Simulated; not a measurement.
```
BaSnO3
1.0
    4.12190     0.00000     0.00000
    0.00000     4.12190     0.00000
    0.00000     0.00000     4.12190
Ba Sn O
1 1 3
Direct
  0.50000   0.50000   0.50000
  0.00000   0.00000   0.00000
  0.00000   0.50000   0.00000
  0.50000   0.00000   0.00000
  0.00000   0.00000   0.50000
```

Levels: band masses from the program with PBEsol with spin-orbit coupling, rigid bands; dielectric response from PBE run with an electronic-structure code, in a slightly larger cubic cell (4.176 Å).

Q: Estimate the Fröhlich constants. Does a simple weak-coupling or small-polaron formula give the polar-limited mobilities at 300 K?

A: electrons: mass 0.170 mₑ, α = 1.04, intermediate coupling to a stiff mode, where neither simple mobility formula holds; holes: mass 1.92 mₑ, α = 3.5, intermediate coupling to a stiff mode, where neither simple mobility formula holds (ε∞ 5.2, static ε 25, LO 48 meV).

Model: isotropic Fröhlich coupling of one parabolic band to one effective longitudinal optical (LO) phonon, from the dielectric constants and phonon modes at the zone centre, chosen so that α equals the sum over the polar modes. Acoustic, nonpolar, intervalley and impurity scattering are left out, and they lower the mobility further; with several valleys or bands the averaged mass is a rough stand-in. Semilocal functionals tend to overestimate ε∞, which makes α low and the mobility high.
